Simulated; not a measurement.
The slab is cubic HfO2(111), 2x2 cell, 3 O-Hf-O trilayers, lowest trilayer fixed; cell 7.2 x 7.2 Å at 60°; two cation sites carry OH and two anion sites H; 12 atoms held. These are PBE-D3(BJ) (plane waves to 420 eV, PAW) values and carry that method's errors. Sampling: 2x2x1 k points. The slab states were run without spin polarisation. No spin-orbit coupling. No Hubbard U. Slab thickness, cell and mesh are as stated and are not converged limits. All energies are electronic energies at 0 K, without vibrations. Each state was relaxed from one prepared geometry.

One TaCl5 a cell is brought to cubic HfO2(111) with two OH and two H. Relaxed result near the molecule:

```
atom    x (Å)  y (Å)   z (Å)
------  -----  -----  ------
O(1)    2.416  7.239   9.033
O(2)    3.275  4.185   8.726
H(37)   3.264  0.738  10.392
O(38)   5.441  3.406  10.311
H(39)   6.369  3.708  10.414
H(40)   1.724  6.865   9.666
H(41)   3.140  4.263   9.698
Ta(a0)  4.605  3.682  12.269
Cl(a1)  6.719  4.430  12.824
Cl(a2)  3.597  4.192  14.255
Cl(a3)  2.537  2.815  11.281
Cl(a4)  5.088  1.491  12.826
Cl(a5)  4.010  5.816  11.381
```

Task: What is the adsorption energy against the free TaCl5 and the slab before, and how much of it is dispersion?

Result: -1.55 eV (negative: bound); the D3 term gives -1.03 eV of it. Bonds to the surface: O(38)-Ta(a0) 2.15 Å.

Here TaCl5 is the monomer. In so small a cell its periodic images lie close together, so both energies include the interaction between neighbouring molecules and are not those of a lone molecule on the surface. The cubic phase is not the stable one at low temperature (that is monoclinic); the slab is cut from it, its cell and bottom layer are held, and the free layers may rumple.
